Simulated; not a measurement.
**Convergence series on ZnAl2O4 (Fd-3m, 14 atoms in the cell)**

```xyz
14
Lattice="0.0000 4.0248 4.0248 4.0248 0.0000 4.0248 4.0248 4.0248 0.0000" Properties=species:S:1:pos:R:3 pbc="T T T"
Al     3.0186     5.0310     3.0186
Al     5.0310     3.0186     3.0186
Al     3.0186     3.0186     5.0310
Al     5.0310     5.0310     5.0310
Zn     0.0000     0.0000     0.0000
Zn     2.0124     2.0124     2.0124
O      4.9183     3.1313     4.9183
O      6.9307     5.1437     5.1437
O      4.9183     4.9183     3.1313
O      5.1437     6.9307     5.1437
O      3.1313     3.1313     3.1313
O      6.9307     6.9307     6.9307
O      3.1313     4.9183     4.9183
O      5.1437     5.1437     6.9307
```

Method: PBEsol, PAW files made with PBE (plane waves).

The starting cell has typed, rounded lattice constants, without a prior relaxation at this level. Its lattice was rescaled by a random factor within 2.5 % of one. In the base run, with a pressure of about 3 GPa the cell is away from its equilibrium volume at this level. The program's pressure includes its estimate of the finite-basis (Pulay) stress.

Held fixed: basis.ecutwfc = 420 eV; kpoints.mp_grid.grid = 4 4 4; hamiltonian.xc = pbesol; hamiltonian.pseudopotentials = {kind: paw} (the program's default PAW files); scf.occupations.method = gaussian; scf.occupations.width = 0.05 eV.

ΔF is the free energy per atom less that of the last row (1e-12 eV).

The program corrects its stress for the error left by an unfinished SCF, so loose thresholds cost less than they might elsewhere.

```csv
scf.convergence.dr2_threshold,ΔF (meV/atom),pressure (GPa),largest force (eV/Å),gap on the mesh (eV),iterations
0.1 eV,2.0,2.90,0.088,4.081,4
0.01 eV,0.01,3.36,0.099,4.090,6
0.001 eV,0.01,3.35,0.098,4.089,6
0.0001 eV,0.00,3.32,0.099,4.090,8
1e-05 eV,0.00,3.32,0.099,4.090,8
1e-06 eV,0.00,3.32,0.099,4.090,8
1e-08 eV,0.00,3.32,0.099,4.090,10
1e-10 eV,0.00,3.32,0.099,4.090,11
1e-12 eV,0.00,3.32,0.099,4.090,13
```

Gap on the mesh within 0.05 eV of the last row: from scf.convergence.dr2_threshold = 0.1 eV on, the coarsest one. The value it settles on is 4.09 eV at this level of theory and with the other settings as held.

Largest force within 0.01 eV/Å of the last row: from scf.convergence.dr2_threshold = 0.01 eV on; the one before it is off by 0.011 eV/Å. The value it settles on is 0.099 eV/Å at this level of theory and with the other settings as held.

The gap is read on the k-point mesh of the run and can differ from the gap over the whole zone at this level.

Keys are those of the program.
